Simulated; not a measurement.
The reference is Mg2Ge in the anti-fluorite structure (space group Fm-3m, No. 225; a = 6.421 Å). Axes: x, y, z lie along the cube axes.

The values are results of PBE (PAW, spin-orbit coupling left out), not measurements.

Base values:

The band gap is 0.17 eV. The pressure comes out as 0.00 GPa and the valence-band top at Γ is 0.00, 0.00, 0.00 eV.

Now apply this change: tensile biaxial strain of 0.50 % in the plane normal to [001], as in epitaxy on a mismatched substrate; the out-of-plane cell vector and the atoms relax.

Task: Estimate the effect on the band gap.

Result: The band gap decreases by 0.032 eV, from 0.17 eV to 0.13 eV.

Task: What does the calculation give for the pressure after the change?

Result: The pressure (mean of the normal stresses, compression positive) goes from zero to -0.39 GPa.

Task: What happens to the valence-band top at Γ?

Result: The valence-band top at Γ (three highest levels, from the VBM) goes from 0.00, 0.00, 0.00 eV to 0.00, -0.03, -0.03 eV.

Task: What does the calculation give for the out-of-plane strain after the change?

Result: The out-of-plane strain is -0.19 %.

Stability against distortions was not tested. A zero or small gap of Mg2Ge can be the functional's error rather than a property of the material.
